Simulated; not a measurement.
Given:

```yaml
crystal:
  lattice:
    - [2.57600, 0.00000, 0.00000]
    - [0.00000, 2.57600, 0.00000]
    - [1.28800, -1.28800, 1.77753]
  atoms:
    - { symbol: C, position: [0.00000, 0.00000, 0.00000] }
    - { symbol: C, position: [0.75000, 0.75000, 0.50000] }
```

No spin polarisation.

All numbers come from PBE (plane waves to 420 eV, PAW, no spin-orbit coupling). k-mesh 16×16×16 (Γ-centred); smearing 0.05 eV (Fermi–Dirac).

### Question
Predict the band gap, valence-band top at Γ, space group and in-plane stress.

### Answer
The band gap is 3.45 eV. The valence-band top at Γ (three highest levels, from the VBM) is 0.00, -0.35, -0.35 eV and the space group comes out as I4_1/amd (No. 141). The mean in-plane stress (compression positive) is -21.2 GPa.

The cells carry an imposed strain or load. Stability against distortions was not tested. The cell was made from C in the diamond structure (space group Fd-3m, No. 227) by this change: biaxial strain +2.00 %, plane normal [001], relaxed out of plane.

The program is a quantum-chemistry and plane-wave code.
